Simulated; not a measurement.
Results of PBE-D3(BJ) (plane waves, PAW) for NiAs-type CoSb.

The input as run:

Input:
```yaml
crystal:
  lattice:
    - [1.9164148173, -3.319327832, 0.0]
    - [1.9164148173, 3.319327832, 0.0]
    - [0.0, 0.0, 5.132574259]
  atoms:
    - { symbol: Co, position: [0.0, 0.0, 0.5] }
    - { symbol: Co, position: [0.0, 0.0, 0.0] }
    - { symbol: Sb, position: [0.3333333333, 0.6666666667, 0.25] }
    - { symbol: Sb, position: [0.6666666667, 0.3333333333, 0.75] }
basis:
  ecutwfc: 520
  ecutrho_ratio: 4
  xc_grid: 2
kpoints:
  mp_grid: { grid: [18, 18, 12] }
hamiltonian:
  xc: pbe
  dispersion: d3bj
  pseudopotentials: { kind: paw }
scf:
  occupations: { method: fermi_dirac, width: 0.05 }
  convergence: { dr2_threshold: 0.0000000004 }
output:
  forces: true
  stress: true
  eigenvalues: true
```

Excerpt of the program's output:

```
Crystal: 4 atoms, lattice volume = 65.299 Å³
Basis set: ecut = 520 eV, 1753 PW (Γ), exchange–correlation on 60×60×80 points (8 copies of the dense FFT grid, shifted against one another)
Bands: 39, of which v1, the nominal top of the filled ones, is band 32 counted from 1 (31 counted from 0)
Symmetry: 24 space group operations
Space group: P63/mmc (ITA 194), of the structure as read, at distance tolerance 4.0e-5 Å
k-points: 259 of 3888
Functional: x = pbe(κ = 0.804, μ = 0.2195149727645171), c = pbe(β = 0.06672455060314922)
SCF iter   1: F=—  HF=-23223.944135 eV  |F-HF|=—  |Δ(HF+E_count)|=         —  Δρ=5.85e-3  dr2=1.52e-2
SCF iter   2: F=—  HF=-23223.942820 eV  |F-HF|=—  |Δ(HF+E_count)|=   1.32e-3  Δρ=2.29e-3  dr2=2.90e-3
  ...
SCF iter   8: F=—  HF=-23223.942523 eV  |F-HF|=—  |Δ(HF+E_count)|=   2.81e-9  Δρ=2.03e-6  dr2=3.72e-9
SCF iter   9: F=-23223.942523 eV  HF=-23223.942523 eV  |F-HF|=7.28e-12  |Δ(HF+E_count)|=  1.02e-10  Δρ=4.87e-7  dr2=1.66e-10
SCF 1 converged in 9 iterations: F = -23223.942523 eV  dr2 = 1.66e-10
SCF converged after 9 iterations
Free energy (F): -23223.942523 eV
Internal energy: -23223.922067 eV  (E = F + TS)
E sigma→0 (E₀):  -23223.932295 eV
Fermi energy:    16.080960 eV
--- Forces (eV/Å), atoms counted from 1 ---
  atom   1  Co    -0.00000000    -0.00000000     0.00000000
  atom   2  Co    -0.00000000    -0.00000000     0.00000000
  atom   3  Sb     0.00000000    -0.00000000     0.00000000
  atom   4  Sb     0.00000000     0.00000000    -0.00000000
--- Stress (GPa, compression-positive) ---
       -0.004383      -0.000000      -0.000000
       -0.000000      -0.004383      -0.000000
       -0.000000      -0.000000      -0.010025
  P = ⅓ Tr σ = -0.0063 GPa (-0.063 kbar)
```

The program is a quantum-chemistry and plane-wave code.
